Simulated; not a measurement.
```
Pb
1.0
    3.55302     0.00000     0.00000
   -1.77651     3.07701     0.00000
    0.00000     0.00000    20.47051
Pb
7
Direct
  0.00000   0.00000   0.00088
  0.66667   0.33333   0.14368
  0.33333   0.66667   0.28571
  0.00000   0.00000   0.42775
  0.66667   0.33333   0.57055
  0.00000   0.00000   0.71432
  0.66667   0.33333   0.85711
```

Computed with PBE (plane waves to 420 eV, PAW). No spin–orbit coupling; in an element this heavy it can change small energy differences between stackings. Its k-point mesh 27×27×7, Fermi–Dirac width 0.1 eV.

Task: Which polytype is this, and how does it compare with the cubic form?

Result: Pb 7H (hccchhh), stacking ACBACAC, hexagonality 57 %, space group P-3m1 (a stacking that need not occur in nature); +10 meV/atom against 3C, layer spacing over a = 0.8231 (ideal 0.8165).
